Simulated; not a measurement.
**Surface energy of the TaC(100) slab, the mean of its two faces: levels of theory**

Consider the surface energy of the TaC(100) slab, the mean of its two faces. Reaction: 6 TaC (rock salt) → cell A.

A: a slab of TaC (rock salt, Fm-3m) cut along (100), 12 atoms, oblique cell of 3.16 × 4.48 Å (10.0 Å²), symmetry P4/nmm within 0.02 Å, 11.3 Å thick under 16 Å of vacuum, in-plane vectors held at the crystal's; planes from bottom to top: TaC × 6; all atoms within 0.5 Å of the crystal's sites, in a cell too small to show a reconstruction; spin state with PBE: run without spin.

The program with PAW potentials; structures come from PBE relaxations, nuclei static, no net charge. The program runs with its PAW set soft_1. Other levels take these structures. The lattices are those relaxed with PBE, so at other levels the solids can be strained, which adds to the spread. A dispersion term (D3(BJ), or D4 for r2SCAN) was computed beside these levels and is taken off wherever the name lacks it. Space groups of crystals are read within 0.01 Å. Spin-orbit coupling is left out.

```
Functional  value (J/m²)
----------  ------------
PBE                 1.49
PBE+D3(BJ)           [?]
LDA                  [?]
PBEsol              1.79
RPBE                1.27
r2SCAN+D4           1.80
```

Complete the blanks.


- PBE+D3(BJ), value (J/m²): 2.24
- LDA, value (J/m²): 1.95

The levels shown span 0.97 J/m², from RPBE (1.27) to PBE+D3(BJ) (2.24).

Rough cost of one single point on cell A, against PBEsol's on the same shared machine and with each level's own mesh and cutoff: r2SCAN about 2 times.
